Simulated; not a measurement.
Surface dipole of N on the unreconstructed (110) surface of bcc Mo against coverage, at the site 'bridge Mo-Mo (span 3.2 Å)', the lowest in the largest cell among the sites where it stayed whole and in place in three cells or more (slabs this thin don't tell apart sites within some 0.05 eV). Each cell holds one N; the change of the work function counts from the clean slab in the same cell, the adsorption energy from ½ N2(g) (no zero-point or thermal terms).

Computed with PBE (plane waves to 420 eV, PAW).

Slabs of 4 planes (6.5 Å), the lower half held, dipole-corrected, Fermi-Dirac smearing 0.1 eV, no spin-orbit coupling.

| area an adsorbate A (Å²) | k-mesh | Δφ (eV) | E_ads (eV) | height (Å) | moment of the cell (μB) |
|---|---|---|---|---|---|
| 28.3 | 6x6 | 0.33 | -1.77 | 1.09 | no spin |
| 14.1 | 6x12 | 0.48 | -1.20 | 0.79 | no spin |
| 7.1 | 12x12 | 1.56 | -0.22 | 1.03 | no spin |

Problem. Work out the dipole that each adsorbate adds along the outward normal, from the Helmholtz relation, and say how it changes with coverage.

Solution. A sheet of dipoles p at n = 1/A per area shifts the vacuum level, Δφ = −e n p/ε₀, so p = −ε₀ A Δφ/e with ε₀ = 0.005526 e/(V·Å) and 1 e·Å = 4.803 D. A = 28.3 Å²: p = -0.052 e·Å = -0.25 D. A = 14.1 Å²: p = -0.037 e·Å = -0.18 D. A = 7.1 Å²: p = -0.061 e·Å = -0.29 D. The dipole points into the surface at the lowest coverage (positive end inward, raising the work function) and reaches 119 % of that size in the densest layer.

Topping's model of dipoles that weaken each other is not fitted: it wants three cells n × n with a clear dipole that keeps its sign and shrinks with coverage.

Binding. From the thinnest to the densest layer E_ads moves by 1.55 eV: binding is weaker in the densest layer. The meshes sample the three cells equally densely, but the slabs are thin, which leaves some hundredths of an eV open.
